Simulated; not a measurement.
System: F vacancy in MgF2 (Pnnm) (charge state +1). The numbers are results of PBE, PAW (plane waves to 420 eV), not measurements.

Settings: 72 host sites, the relaxed PBE lattice (a and b almost equal, so the Pnnm host is practically the rutile phase), the Γ point alone, smearing 0.01 eV, spin-restricted, no image-charge correction. No zero-point or tunnelling terms. The charge state is imposed; whether it is stable for some Fermi level was not computed. Forms of the defect that were not tried may lie lower.

Barriers: single points on a 2×2×2 k-point mesh shifted by half a step at the bands' geometries.

The step: one F atom jumps into the vacancy from a nearby F site; the atom moves 2.69 Å along (0.47, -0.10, 0.47) of the unit cell; the moving atom starts with neighbours F at 2.55; Mg at 1.98, 2 Mg at 2.05 Å and ends with Mg at 1.98, Mg at 2.05, Mg at 2.09 Å.

**Question.** What migration barrier of this step does PBE, PAW give?

**Answer.** 16.3 kcal/mol, the same both ways. At the saddle the moving atom has neighbours Mg at 1.91, Mg at 2.30 Å. The saddle point's order was not checked.
